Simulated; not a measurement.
## wurtzite CdS (P6_3mc) under uniaxial stress along c

Cell and atoms are relaxed with PBEsol to each stress (compression positive); bands and masses by PBEsol with spin-orbit coupling, rigid bands (plane waves, PAW). Strains are changes of length against the unloaded cell.

CdS is taken in the hexagonal space group P6₃mc (No. 186), the wurtzite structure, Pearson symbol hP4. Lattice parameters: a = b = 4.1243 Å, c = 6.7092 Å, α = β = 90.00°, γ = 120.00°. Cd on 2b is coordinated by 4 S at 2.521–2.527 Å (tetrahedral). S on 2b is coordinated by 4 Cd at 2.521–2.527 Å (tetrahedral). (Neighbours: up to the widest gap in distance over summed covalent radii, below 1.35, at either atom; cation-cation and far metal-metal contacts left out.)

| stress (GPa) | strain c (%) | strain basal x (%) | gap (eV) | mₑ* c | mₑ* basal x | mₕ* c | mₕ* basal x |
|---|---|---|---|---|---|---|---|
| -2.00 | 2.91 | -0.93 | 0.970 | 0.119 | 0.135 | 1.70 | 1.04 |
| -1.00 | 1.50 | -0.49 | 1.028 | 0.123 | 0.136 | 1.64 | 1.07 |
| 0 | 0 | 0 | 1.081 | 0.127 | 0.136 | 1.51 | 1.17 |
| 1.00 | -1.57 | 0.51 | 1.114 | 0.130 | 0.136 | 1.09 | 1.36 |
| 2.00 | -3.33 | 1.10 | 1.113 | 0.134 | 0.136 | 0.58 | 1.50 |

c is the direction of the load; basal y strains as basal x. Masses are conductivity masses at 300 K in electron masses.

Task: From the two loads next to zero, find the Young modulus and the ratio of transverse to axial strain.

Result: Between -1.00 and 1.00 GPa the strain along c changes by -3.07 % and that along basal x by 1.00 %. The modulus is 2.00/0.0307 = 65 GPa and the ratio of the strains 0.33 (PBEsol, atoms relaxed).

Task: How fast does the gap move on average from zero load to -1.00 GPa, and from zero load to 2.00 GPa?

Result: Under tension, (1.028 − 1.081) eV over -1.00 GPa = 53 meV/GPa, or about -3.5 eV per unit strain; under compression, (1.113 − 1.081) eV over 2.00 GPa = 16 meV/GPa, or about -1.0 eV per unit strain. The second figure isn't the slope at zero load: the gap rises to 1.114 eV by 1.00 GPa and then levels off, which pulls the mean down. Gaps are resolved to about 0.01 eV.

Task: Take the carrier density and the relaxation time as fixed, so that ρ ∝ m*. What gauge factor (Δρ/ρ)/ε follows for current along c at the loads next to zero?

Result: holes at 1.00 GPa: (1.09/1.51 − 1)/-0.0157 ≈ 18. These are means over a finite load; the small-strain gauge factor differs, most where the load has already emptied the upper valleys or bands. Carriers and loads whose mass moves by under 12 % aren't resolved and aren't listed. The change of shape, which adds a term of order 1 to 2, and that of the scattering between valleys or bands are left out.

Masses are those of dilute carriers in rigid bands with one relaxation time, without polarons. Third decimals of gaps are kept for the arithmetic. Every relaxation keeps the wurtzite phase (space group P6_3mc under this load), so a transition, a distortion that breaks the symmetry or fracture can't show.
